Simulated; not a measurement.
## BaH2 under a change: 1 GPa uniaxial compression along x

Base system: BaH$_{2}$ (space group P-3m1, No. 164; a = 4.036 Å, c = 3.459 Å). Axes: x lies along a and z along c of the hexagonal cell.

Now apply this change: 1 GPa uniaxial compression along x, with the cell and atoms free to relax against it.

Level of theory: PBE-D3(BJ), PAW, 420 eV (without spin-orbit coupling). Γ-centred 9×9×10 mesh, Fermi–Dirac width 0.05 eV.

Under this load the cell does not just strain elastically: it transforms into a different structure, Immm (No. 71), which is lower in energy. The changes below are those between the two structures. The volume per atom falls by 0.31 Å³ (16.26 Å³ → 15.95 Å³) and the shortest interatomic distance drops by 0.227 Å (2.500 Å → 2.272 Å). The energy falls by 102 meV/atom and the band gap rises by 0.27 eV to 0.97 eV. The gap character changes from direct at Γ to indirect, Γ → T and the smallest direct gap goes up by 0.84 eV, from 0.71 eV to 1.55 eV. The electron mass (principal values) becomes 0.14, 0.61, 1.2 mₑ (base: 0.29, 1.4, 1.4 mₑ) and the hole mass (principal values) goes from 0.19, 0.19, 2.0 mₑ to 0.15, 0.56, 0.64 mₑ. The cell's strain (xx, yy, zz) across the transformation is (−12.57, +17.47, +0.56) %, with a large yz shear besides; it is no measure of elastic stiffness.

Final structure:

```xyz
3
Lattice="3.5281 0.0000 0.0000 -1.7641 4.1053 -0.8487 0.0000 -0.8399 3.4780" Properties=species:S:1:pos:R:3 pbc="T T T"
Ba     0.0000     0.0000     0.0000
H      0.0000     2.5811     0.6235
H      1.7641     0.6843     2.0058
```

Effective masses come from finite differences of ±0.01 Å⁻¹. One number stands for values within 4 % of each other. Only the symmetry that the load breaks is released, and stability is untested. The base is a generated model structure; BaH2 need not exist in this form. Labels are those of the standard path for the cell's own space group.
